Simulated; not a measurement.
**B2H6 adsorbed on different surfaces**

These are PBE-D3(BJ) (plane waves to 420 eV, PAW) values and carry that method's errors. Energies are static, against the free molecule and the relaxed surface, one molecule a surface cell, each from one prepared geometry; negative means bound. Cells are small and meshes coarse, so shifts of a tenth of an eV are possible. Spin was allowed only where an open shell was expected (on metallic slabs mostly not); no spin-orbit coupling or Hubbard U.

```tsv
surface	adsorption energy (eV)	of which D3 dispersion (eV)
alpha-Al2O3(0001), fully hydroxylated	-0.45	-0.34
beta-cristobalite SiO2(111) with single silanols	-0.35	-0.25
wurtzite AlN(10-10)	-0.69	-0.37
cubic HfO2(111) with two OH and two H	-0.42	-0.38
Si(111):H with two SH	-0.27	-0.25
MgO(100)	-0.41	-0.38
```

Problem. By what factor does the residence time at 373 K on the strongest binder exceed that on the weakest, for equal prefactors?

Solution. Residence times go as exp(-E_ads / kT) with kT = 0.0321 eV, so the ratio is exp((0.69 - 0.27) / 0.0321) = about 10^5.7, for wurtzite AlN(10-10) over Si(111):H with two SH.

The cubic phase is not the stable one at low temperature (that is monoclinic); the slab is cut from it, its cell and bottom layer are held, and the free layers may rumple. The cristobalite slab is an idealised model of a hydroxylated silica surface, not a relaxed bulk phase.
